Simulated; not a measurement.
Structure of amorphous Hf₁₂Al₃₂O₇₂ (periodic cell):

```xyz
116
Lattice="11.0617 -0.0030 0.2392 -0.0030 11.2658 -0.0760 0.2392 -0.0760 11.0131" Properties=species:S:1:pos:R:3 pbc="T T T"
Hf     5.9879     3.7463     8.0217
Hf    10.1162    10.7849     8.3135
Hf     0.1108     9.7862     0.7459
Hf     7.9886    10.9465    10.8597
Hf     5.5878     2.2996     1.5422
Hf     0.6480     4.7860     2.1518
Hf     7.0321     2.1223     4.8746
Hf     5.2500     6.8148    10.2139
Hf     8.7098    10.4008     2.8527
Hf     3.5326     8.9345     8.4888
Hf     9.1896     6.8290     1.4874
Hf     3.8231     2.0754     4.2996
Al     2.8113    10.5662     5.8049
Al     6.7785     5.2592     1.3303
Al    11.2105     4.7931     7.9930
Al     2.4130     7.8066     1.2832
Al     9.6094     8.2499     5.9063
Al     3.9227     5.1109     2.1746
Al     1.7790     4.5268     5.6074
Al     5.2851    10.4889     3.3517
Al     5.6158     8.9061     1.2675
Al     1.5883     0.2646     9.7724
Al     6.0057     7.0593     3.6964
Al     9.5420     7.8893     8.9654
Al     9.9723     2.2701     4.1543
Al     7.4824     6.7099     6.5782
Al     4.9084     5.0617     5.2184
Al     1.1178     1.6941     6.5110
Al     1.8679    10.6205     3.2918
Al     0.5628     6.5974    10.1322
Al     5.2476     0.5227     7.2097
Al     8.7898     3.8874     6.6572
Al     6.8348     9.4720     8.4514
Al     8.0225     5.2127     9.3685
Al     1.1968     1.7830     1.7688
Al     3.8494     2.3717     9.5985
Al    10.6176    10.9750     5.0146
Al    10.3542     5.9156     4.8900
Al     1.0835     3.2811    10.2496
Al     4.6520    11.0327    10.8244
Al     7.7712    10.2370     5.8900
Al     0.9536     7.4888     6.8734
Al     3.1646     5.2817     8.2231
Al     9.0810     2.6158     9.6943
O      6.0599     6.6200     5.4253
O      0.1392     7.4214     5.2996
O      5.2626     1.2795     5.6476
O      3.2085    10.5273     9.7918
O      4.0198     4.0732     9.2951
O     10.2993     4.9436     6.4123
O      4.7031    10.5198     1.4553
O      1.2138    10.3093     5.0220
O     10.8684     5.6802     0.7609
O      2.1390     1.9723     9.5217
O      5.0637     5.4718     0.8273
O      7.4263     2.4921     6.8490
O      4.0120    10.4809     7.1371
O      5.8103     3.6143     4.6862
O      7.4649     3.4116     9.5446
O      9.3466    11.1320     6.4852
O      4.5315     4.9223     6.9961
O      8.8307     3.3709     4.9156
O      3.3988     6.8858     9.0506
O      7.1823     9.9751     1.5956
O      6.9035    10.5409     4.3464
O      0.3579    10.1839     9.6755
O      8.6943     1.0722     3.7730
O      1.7690     9.2651     2.1013
O      8.9755     0.8461     9.3872
O      7.7471     8.6086     6.7198
O      8.7912     6.7763     5.3396
O      8.3878     6.7117     8.3876
O      1.1068     0.4387     0.5911
O      3.9533     3.3490     2.4330
O      9.7702     8.6476     2.1453
O      7.3838     4.9378     6.9733
O      4.6192     5.9024     3.5880
O     10.3798     8.7729     7.5305
O      0.8934     4.9951     4.1781
O      5.4852     8.6229     3.0665
O      5.4573     8.3349     8.5256
O      7.0587     1.4137     0.5439
O      2.3725     6.0394     1.8637
O      9.5890     3.9588     8.4747
O      8.5208     9.4907     9.2158
O      1.1719     3.4048     6.8975
O      5.5101     1.1817     3.2078
O      9.4524    10.9426     0.9738
O      9.3343     9.5753     4.7247
O      6.1160    10.4900     9.9220
O      6.2408     5.4914     9.1646
O      4.5046     1.5502    11.0253
O      2.6662     1.1783     5.8581
O      6.7104    10.8193     7.2546
O      7.2846     6.5537     2.4887
O     10.9921    10.9721     3.1614
O      1.9272     5.8328     6.8447
O      4.9765     1.8529     8.3265
O     10.5307     2.7239    10.6333
O     11.0156     2.8088     2.8622
O      2.2227     8.7110     7.0328
O     10.0294     5.8212     3.0872
O      3.6337    10.4648     4.1720
O      8.3128     5.5024    11.1491
O      1.3305     4.8001     9.2733
O      0.7754     0.5571     7.8466
O      4.0065     8.0871     0.6362
O      1.5748     3.3594     0.8666
O      6.6928     7.8554    11.0363
O      6.8358     3.6892     2.0149
O      3.2779     3.9075     4.9834
O     11.1392     6.6906     8.5851
O      2.3248     1.1373     3.0184
O     10.9892     1.5005     5.4145
O      1.4947     7.9010    10.9577
O     10.0584     7.6487    10.6530
```

Calculation: PBE, scalar-relativistic without spin-orbit coupling (plane waves to 420 eV, PAW).

The cell was made by melting and quenching with the CHGNet potential and then relaxed with DFT. O atoms were pushed apart under 1.9 Å during the dynamics, to hinder bonds among them. The hot cell started wider than the set density and was brought back towards it in steps. It is the lowest in DFT energy of 4 quenches. It is a model cell: composition and starting density were chosen by hand, and all elements were melted together. No dispersion term was used. A short ab initio anneal came between quench and relaxation. Its density started from a set value of 5.16 and ended at 5.03 g/cm³. The quench (nominally 150 K/ps over its main leg) was far faster than any real one, so the model tends to hold more defects than a real film. A cell of this size samples the disorder only roughly. Volume and shape were free in the relaxation.

Cut-offs for bonds: Hf-Hf 3.34 Å, Hf-Al 3.00 Å, Hf-O 2.64 Å, Al-Al 2.66 Å, Al-O 2.36 Å, O-O 1.58 Å. Two cations that share two anions don't count as bonded, nor two that share one unless they lie closer than Hf-Hf 3.25 Å, Hf-Al 2.92 Å, Al-Al 2.59 Å.

Question: Give the coordination numbers, mean bond lengths and angles.

Answer: 
```
Property                                                          Result
---------------------------------  -------------------------------------
Mean coordination of Hf by anions    6.17 (2 with 5, 6 with 6, 4 with 7)
Mean coordination of Al by anions  4.62 (13 with 4, 18 with 5, 1 with 6)
Mean coordination of O             3.08 (4 with 2, 58 with 3, 10 with 4)
Mean Al-O bond                     1.858 Å (spread 0.106 Å, 148 counted)
Mean Hf-O bond                      2.139 Å (spread 0.121 Å, 74 counted)
Bond angle at Hf                               mean 102.8°, spread 28.9°
Bond angle at Al                               mean 107.2°, spread 22.7°
Bond angle at O                                mean 114.8°, spread 18.2°
```

Question: List the pairs of like atoms that count as bonded by the rules above.

Answer: There are none by these rules.
